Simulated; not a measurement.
Base system: PbS in the rock salt structure (space group Fm-3m, No. 225; a = 5.903 Å).

The change: every Pb is replaced by Mo; the structure is relaxed again.

Levels (PAW, earlier PAW set): PBEsol (420 eV, spin-orbit coupling left out); r2SCAN (500 eV, without spin-orbit coupling).

The geometry is relaxed with PBEsol.

```
Quantity           Value
---------------  -------
PBEsol pressure  0.0 GPa
```

What does r2SCAN give at this geometry for the pressure?

The pressure goes from zero to 5.9 GPa.

Single points use the geometry relaxed with PBEsol. Their cutoffs differ, which shifts pressures a little. No phonon test of stability was made. As relaxed here, MoS is a hypothetical phase, not in the database extracts checked. The final runs are not spin-polarised. MoS has a high density of states at the Fermi level and may be magnetic at this level.
